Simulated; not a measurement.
Step 1 of the relaxation of Ga on the Si site + 1 H in silicon, charge 0: positions (Å) and forces (eV/Å). Method: PBE, PAW (plane waves to 420 eV). 2×2×2 shifted k-points, no spin polarisation. The relaxation began with H near the centre of a Ga–Si bond, these two atoms pushed apart along it, and the other atoms near their host sites, with small random moves. Other starts of this defect can end lower.

```
65
Lattice="10.9400 0.0000 0.0000 0.0000 10.9400 0.0000 0.0000 0.0000 10.9400" Properties=species:S:1:pos:R:3:forces:R:3 pbc="T T T"
Ga    -0.2636    -0.2796    -0.2436    0.5381   -0.2549    0.0519
Si    -0.0480     2.6999     2.7267   -0.0344    1.0800    0.6660
Si     1.5368     1.6000     1.5491    0.0961   -0.9351    0.6279
Si     1.3690     4.1067     4.0947   -0.2318   -0.2047    0.0038
Si     2.7839    -0.0004     2.7002   -0.2258   -0.0187    0.8450
Si     2.7446     2.6985     0.0467    0.6485    1.2122   -1.3342
Si     4.1044     1.3739     4.0965    0.1640   -0.1319    0.1059
Si     4.1069     4.0987     1.3606    0.0755    0.1330    0.0195
Si    -0.0056    -0.0069     5.4691    0.0704    0.1529   -0.0036
Si    -0.0415     2.7309     8.1619    0.4688   -0.2335    0.6106
Si     1.3722     1.3658     6.8450   -0.1530    0.0635   -0.2923
Si     1.3649     4.0949     9.5684   -0.1198   -0.2894    0.0700
Si     2.7337    -0.0284     8.1522   -0.1299    0.0580    0.8194
Si     2.7439     2.7361     5.4699   -0.1586   -0.0301   -0.0505
Si     4.1019     1.3587     9.5743   -0.1732   -0.3038   -0.1621
Si     4.1004     4.1102     6.8334    0.0730   -0.0349    0.0854
Si    -0.0008     5.4635     0.0062    0.1163   -0.0111   -0.1015
Si    -0.0314     8.1895     2.6863    0.6830   -0.1190    0.8473
Si     1.3673     6.8309     1.3614    0.0197   -0.0319   -0.0810
Si     1.3754     9.5750     4.1060   -0.2077   -0.0422   -0.4886
Si     2.7393     5.4658     2.7283    0.0056    0.0834    0.0162
Si     2.7010     8.1899    -0.0471    0.5366   -0.1248    0.6727
Si     4.1005     6.8437     4.1087    0.0323   -0.0986   -0.0781
Si     4.1050     9.5647     1.3713    0.0459   -0.2704   -0.6261
Si     0.0028     5.4628     5.4746   -0.0097    0.0838   -0.0789
Si     0.0435     8.2218     8.1672   -0.4883   -0.5427    0.1978
Si     1.3727     6.8322     6.8324    0.0436   -0.0777   -0.1644
Si     1.3647     9.5128     9.5778    0.8119    0.2086   -1.0939
Si     2.7347     5.4741     8.2130   -0.0063   -0.1234   -0.0839
Si     2.7388     8.2125     5.4667   -0.0200   -0.1052    0.0287
Si     4.0961     6.8364     9.5663    0.1165   -0.0645    0.0684
Si     4.1058     9.5643     6.8356    0.2192   -0.0003   -0.2177
Si     5.4746    -0.0019    -0.0075    0.0245    0.0096    0.1603
Si     5.4642     2.7383     2.7289    0.1350    0.0476    0.1300
Si     6.8377     1.3748     1.3727    0.0860    0.1856   -0.3420
Si     6.8441     4.1054     4.1079   -0.1141    0.0266   -0.1727
Si     8.1512    -0.0028     2.7613    0.6705   -0.0701   -0.3719
Si     8.2150     2.7801    -0.0383    0.0710   -0.7540    0.2773
Si     9.5677     1.3698     4.0952   -0.2752   -0.4429    0.2400
Si     9.5791     4.0995     1.3622   -0.1365    0.0876   -0.0902
Si     5.4759    -0.0013     5.4633   -0.1579    0.0746    0.0736
Si     5.4681     2.7263     8.2038    0.0045    0.1535    0.0271
Si     6.8404     1.3605     6.8327    0.0672   -0.2259    0.1011
Si     6.8333     4.1097     9.5759   -0.1416    0.0315   -0.2496
Si     8.1981    -0.0595     8.2009   -0.0098    0.8466    0.0191
Si     8.1978     2.7362     5.4647    0.1402    0.0756    0.1051
Si     9.6090     1.3224     9.5877   -1.3792    1.5146   -1.1970
Si     9.5708     4.1045     6.8461   -0.2276    0.1064   -0.3287
Si     5.4659     5.4663    -0.0071    0.0045    0.1290    0.1019
Si     5.4754     8.1992     2.7393   -0.0203   -0.0156   -0.0214
Si     6.8453     6.8336     1.3652    0.0498    0.0774   -0.2833
Si     6.8298     9.5755     4.1062   -0.1271   -0.1621    0.1527
Si     8.2123     5.4735     2.7310   -0.0004   -0.0738    0.1450
Si     8.2513     8.1873    -0.0338   -0.5226    0.3329    0.6695
Si     9.5747     6.8456     4.1057    0.0053   -0.0982   -0.0116
Si     9.6203     9.5658     1.4032   -1.7582   -0.3819    0.6489
Si     5.4756     5.4767     5.4723   -0.0554   -0.0712   -0.0571
Si     5.4645     8.1986     8.2082    0.0732   -0.0219   -0.0555
Si     6.8413     6.8303     6.8337   -0.0046    0.0776    0.1318
Si     6.8312     9.5718     9.5661    0.0581   -0.3276    0.1875
Si     8.2074     5.4648     8.2120   -0.0545    0.0817   -0.0243
Si     8.1963     8.2070     5.4712    0.0931   -0.0297   -0.0394
Si     9.5711     6.8303     9.5777    0.4963   -0.0131   -0.5130
Si     9.5649     9.5692     6.8410    0.1634   -0.1490   -0.2127
H      0.7461     0.6889     0.6768    0.0361   -0.0487   -0.0802
```

The cell's energy here lies 0.85 eV above the relaxed end, reached after 12 steps.
